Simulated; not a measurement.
**CsSnI3: response to strain**

Start from CsSnI₃ in the cubic perovskite structure (space group Pm-3m, No. 221; a = 6.271 Å). Axes: x, y, z lie along the cube axes. This base cell is not fully relaxed: it keeps a pressure of about 0.1 GPa and would expand slightly if freed. Energy changes of about 1 meV/atom or less, and distance changes of about 0.001 Å, are therefore partly due to this offset and not to the load.

Strains are applied to the cell and any free atomic positions relax; under biaxial strain the out-of-plane vector relaxes too; under stress the whole cell relaxes.

Calculations: PBE, PAW, 420 eV (scalar-relativistic without spin-orbit coupling), earlier PAW set.

Notes on the quantities. energy relative to the base: free energy F.

| change | energy relative to the base | band gap | gap character | shortest interatomic distance |
|---|---|---|---|---|
| base | 0 meV/atom | 0.45 eV | – | 3.136 Å |
| biaxial strain −1.65 %, plane normal [001], relaxed out of plane | +4.5 meV/atom | 0.23 eV | direct at A | 3.084 Å |
| biaxial strain −0.17 %, plane normal [001], relaxed out of plane | +0.1 meV/atom | 0.43 eV | direct at A | 3.130 Å |
| biaxial strain +1.55 %, plane normal [111], relaxed out of plane | [?] | [?] | direct at T | [?] |
| isotropic strain −5.83 % | +98 meV/atom | zero | – | 2.953 Å |
| uniaxial stress, 0.5 GPa tension along x | +1.1 meV/atom | 0.46 eV | direct at A | 3.137 Å |
| tensor shear ε_xy = −3.72 % | +3.8 meV/atom | 0.39 eV | direct at T | 3.136 Å |
| uniaxial stress, 2 GPa tension along z | +42 meV/atom | 0.32 eV | direct at A | 3.106 Å |
| tensor shear ε_yz = −1.15 % | +0.4 meV/atom | 0.43 eV | direct at T | 3.136 Å |

Q: Complete the table.

A: 
- biaxial strain +1.55 %, plane normal [111], relaxed out of plane, energy relative to the base: +0.9 meV/atom
- biaxial strain +1.55 %, plane normal [111], relaxed out of plane, band gap: 0.49 eV
- biaxial strain +1.55 %, plane normal [111], relaxed out of plane, shortest interatomic distance: 3.155 Å

A case with no gap was solved on a k-mesh chosen for an insulator, which is coarse for it. With I present, leaving out spin-orbit coupling can change the band edges. Beyond what the load breaks, stability against distortions was not tested. The final runs are not spin-polarised. Many cubic perovskites are stable only at high temperature; tilts and polar distortions were not tested. A zero or small gap of CsSnI3 under biaxial strain −1.65 %, plane normal [001], relaxed out of plane and CsSnI3 under isotropic strain −5.83 % can be the functional's error rather than a property of the material. k-point labels follow each cell's own Brillouin zone.
